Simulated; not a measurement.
Consider Ge$_{2}$Sb$_{2}$Te$_{5}$ (space group Cm, No. 8; a cell from a computed database, its experimental status unchecked).

```yaml
crystal:
  lattice:
    - [6.68131, -2.99940, 0.00000]
    - [6.68131, 2.99940, 0.00000]
    - [-6.62440, 0.00000, 6.71448]
  atoms:
    - { symbol: Ge, position: [0.48533, 0.48533, 0.98265] }
    - { symbol: Ge, position: [0.08643, 0.08643, 0.36532] }
    - { symbol: Sb, position: [0.68771, 0.68771, 0.80194] }
    - { symbol: Sb, position: [0.31623, 0.31623, 0.21152] }
    - { symbol: Te, position: [0.80901, 0.80901, 0.21881] }
    - { symbol: Te, position: [0.39759, 0.39759, 0.60950] }
    - { symbol: Te, position: [0.00227, 0.00227, 0.00314] }
    - { symbol: Te, position: [0.60960, 0.60960, 0.40443] }
    - { symbol: Te, position: [0.20604, 0.20604, 0.80289] }
```

Cartesian axes are those of the cell as printed.

Calculations: PBEsol (plane waves to 420 eV, PAW, no spin-orbit coupling).

Before the change:

Shortest interatomic distance: 2.746 Å
Band gap: zero
Pressure: 0.0 GPa

Perturbation: compressive biaxial strain of 4.54 % in the plane normal to [001], as in epitaxy on a mismatched substrate; the out-of-plane cell vector and the atoms relax.

Q: How does this affect the shortest interatomic distance?

A: The shortest interatomic distance increases by 0.003 Å, from 2.746 Å to 2.749 Å.

Q: Estimate the effect on the band gap.

A: The band gap is still zero.

Q: What happens to the pressure?

A: The pressure (mean of the normal stresses, compression positive) goes from zero to 4.0 GPa.

Spin-orbit coupling, missing from the scalar runs, can matter with Sb and Te. Whether these cells are dynamically stable was not tested. All final runs are without spin polarisation. The zero or small gap of Ge2Sb2Te5 can change with the level of theory.

The program is a code for electronic structure.
